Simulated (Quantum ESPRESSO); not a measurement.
## A self-consistent single point of a (100) slab of ZrS2 (cut from a parent of space group no. 164; 6 atoms in the cell) with Quantum ESPRESSO

Level of theory: PBE, PseudoDojo standard norm-conserving (PBE) pseudopotentials (plane waves; Quantum ESPRESSO 7.5).

This input was run:

```fortran
&CONTROL
  calculation = 'scf'
  prefix = 'scf'
  outdir = './work'
  pseudo_dir = './'
  tprnfor = .true.
  tstress = .true.
/
&SYSTEM
  ibrav = 0
  nat = 6
  ntyp = 2
  ecutwfc = 70
  occupations = 'smearing'
  smearing = 'methfessel-paxton'
  degauss = 0.0099958
/
&ELECTRONS
  conv_thr = 1e-10
  mixing_beta = 0.3
  mixing_mode = 'local-TF'
/
ATOMIC_SPECIES
Zr    91.2240  Zr.upf
S     32.0600  S.upf
CELL_PARAMETERS {angstrom}
   3.6913800000     0.0000000000     0.0000000000
   0.0000000000     6.0410800000     0.0000000000
   0.0000000000     0.0000000000    17.3280000000
ATOMIC_POSITIONS {crystal}
Zr    0.9284260000   -0.0001960000    0.4085540000
Zr    0.4231970000   -0.0002510000    0.5917480000
S     0.4362200000    0.7590760000    0.3464180000
S     0.4235310000    0.2384650000    0.4690610000
S     0.9352810000    0.7608100000    0.5310170000
S     0.9247700000    0.2420950000    0.6532020000
K_POINTS {automatic}
4 3 1  0 0 0
```

The program printed (abridged):

```
     G-vector sticks info
     --------------------
     sticks:   dense  smooth     PW     G-vecs:    dense   smooth      PW
     Sum        1777    1777    495               206447   206447   30531

     bravais-lattice index     =            0
     lattice parameter (alat)  =       6.9757  a.u.
     unit-cell volume          =    2607.6445 (a.u.)^3
     number of atoms/cell      =            6
     number of atomic types    =            2
     number of electrons       =        48.00
     number of Kohn-Sham states=           29
     kinetic-energy cutoff     =      70.0000  Ry
     charge density cutoff     =     280.0000  Ry
     scf convergence threshold =      1.0E-10
     mixing beta               =       0.3000
     number of iterations used =            8  local-TF  mixing
     Exchange-correlation= PBE
                           (   1   4   3   4   0   0   0)

     crystal axes: (cart. coord. in units of alat)
               a(1) = (   1.000000   0.000000   0.000000 )
               a(2) = (   0.000000   1.636537   0.000000 )
               a(3) = (   0.000000   0.000000   4.694179 )

     reciprocal axes: (cart. coord. in units 2 pi/alat)
               b(1) = (  1.000000  0.000000  0.000000 )
               b(2) = (  0.000000  0.611046  0.000000 )
               b(3) = (  0.000000  0.000000  0.213030 )

     ./Zr.upf
     Pseudo is Norm-conserving + core correction, Zval = 12.0
     Using radial grid of 1622 points,  6 beta functions with:

     ./S.upf
     Pseudo is Norm-conserving + core correction, Zval =  6.0
     Using radial grid of 1148 points,  6 beta functions with:

     atomic species   valence    mass     pseudopotential
     Zr               12.00    91.22400     Zr( 1.00)
     S                 6.00    32.06000     S ( 1.00)

     No symmetry found

   Cartesian axes

     site n.     atom                  positions (alat units)
         1        Zr     tau(   1) = (   0.9284260  -0.0003208   1.9178258  )
         2        Zr     tau(   2) = (   0.4231970  -0.0004108   2.7777713  )
         3        S      tau(   3) = (   0.4362200   1.2422560   1.6261482  )
         4        S      tau(   4) = (   0.4235310   0.3902568   2.2018565  )
         5        S      tau(   5) = (   0.9352810   1.2450937   2.4926891  )
         6        S      tau(   6) = (   0.9247700   0.3961974   3.0662474  )

     number of k points=     7  Methfessel-Paxton smearing, width (Ry)=  0.0100
                       cart. coord. in units 2pi/alat
        k(    1) = (   0.0000000   0.0000000   0.0000000), wk =   0.1666667
        k(    2) = (   0.0000000   0.2036821   0.0000000), wk =   0.3333333
        k(    3) = (   0.2500000   0.0000000   0.0000000), wk =   0.3333333
        k(    4) = (   0.2500000   0.2036821   0.0000000), wk =   0.3333333
        k(    5) = (  -0.5000000   0.0000000   0.0000000), wk =   0.1666667
        k(    6) = (  -0.5000000   0.2036821   0.0000000), wk =   0.3333333
        k(    7) = (  -0.2500000   0.2036821   0.0000000), wk =   0.3333333

     Dense  grid:   206447 G-vectors     FFT dimensions: (  40,  64, 180)

     Initial potential from superposition of free atoms

     starting charge      47.9951, renormalised to      48.0000

     negative rho (up, down):  2.963E-05 0.000E+00

     Self-consistent Calculation

     iteration #  1     ecut=    70.00 Ry     beta= 0.30
     Davidson diagonalization with overlap
     ethr =  1.00E-02,  avg # of iterations =  2.0

     total energy              =    -291.08836427 Ry
     estimated scf accuracy    <       0.78374488 Ry

     iteration #  2     ecut=    70.00 Ry     beta= 0.30
     Davidson diagonalization with overlap
     ethr =  1.63E-03,  avg # of iterations =  1.1

     total energy              =    -290.92993496 Ry
     estimated scf accuracy    <       0.45385705 Ry

     iteration #  3     ecut=    70.00 Ry     beta= 0.30
     Davidson diagonalization with overlap
     ethr =  9.46E-04,  avg # of iterations =  3.4

     total energy              =    -291.02468012 Ry
     estimated scf accuracy    <       0.08455719 Ry

   [... 17 blocks of this kind left out ...]

     iteration # 21     ecut=    70.00 Ry     beta= 0.30
     Davidson diagonalization with overlap
     ethr =  4.43E-12,  avg # of iterations =  1.7

     total energy              =    -291.02578867 Ry
     estimated scf accuracy    <          1.5E-09 Ry

     iteration # 22     ecut=    70.00 Ry     beta= 0.30
     Davidson diagonalization with overlap
     ethr =  3.21E-12,  avg # of iterations =  2.1

     End of self-consistent calculation

          k = 0.0000 0.0000 0.0000 ( 25759 PWs)   bands (ev):

   -50.5052 -50.4897 -28.6839 -28.6247 -28.4587 -28.4169 -28.3450 -28.3141
   -13.5426 -12.9629 -11.9470 -11.8225  -5.0009  -4.7040  -4.2493  -3.8021
    -3.7197  -3.5279  -2.5169  -2.2041  -1.8262  -1.7497  -1.3714  -1.3358
     0.0906   0.0998   0.5788   0.8775   1.5123

          k = 0.0000 0.2037 0.0000 ( 25856 PWs)   bands (ev):

   -50.5052 -50.4897 -28.6839 -28.6249 -28.4588 -28.4169 -28.3450 -28.3141
   -13.4281 -13.0423 -11.9854 -11.8559  -4.9079  -4.5203  -4.4559  -3.7818
    -3.5982  -3.4965  -2.5483  -2.4408  -1.8275  -1.6855  -1.5194  -1.3264
     0.0271   0.2362   0.5872   0.8254   1.5111

   [... 5 blocks of this kind left out ...]

     the Fermi energy is    -0.7108 ev

!    total energy              =    -291.02578867 Ry
     estimated scf accuracy    <          9.7E-11 Ry
     smearing contrib. (-TS)   =       0.00000000 Ry
     internal energy E=F+TS    =    -291.02578867 Ry

     The total energy is F=E-TS. E is the sum of the following terms:
     one-electron contribution =    -915.80036666 Ry
     hartree contribution      =     459.95006617 Ry
     xc contribution           =     -64.86661788 Ry
     ewald contribution        =     229.69112969 Ry

     convergence has been achieved in  22 iterations

     Forces acting on atoms (cartesian axes, Ry/au):

     atom    1 type  1   force =    -0.00040846   -0.09193651   -0.00019577
     atom    2 type  1   force =     0.00118712    0.09279796   -0.00092562
     atom    3 type  2   force =    -0.00323127    0.06007104    0.02002389
     atom    4 type  2   force =     0.00553570    0.00070259    0.01244028
     atom    5 type  2   force =    -0.00725341   -0.00048399   -0.01167503
     atom    6 type  2   force =     0.00417031   -0.06115110   -0.01966775

     Total force =     0.160015     Total SCF correction =     0.000028

          total   stress  (Ry/bohr**3)                   (kbar)     P=      -18.03
  -0.00015180   0.00002105   0.00001112          -22.33        3.10        1.64
   0.00002105  -0.00012913  -0.00002148            3.10      -19.00       -3.16
   0.00001112  -0.00002148  -0.00008670            1.64       -3.16      -12.75

   JOB DONE.
```

The run converged in 22 iterations.

The starting cell comes from a database of computed structures (which also holds hypothetical and non-ambient phases and stackings), without a prior relaxation at this level. The slab is cut from that crystal, and its faces are unrelaxed. Its atoms were displaced at random. Spin polarisation is off, though cut faces can carry moments; a gap of a slab can lie between surface states. Forces in this geometry exceed 1 eV/Å.

Cost on one core of a shared machine: roughly 5 min.
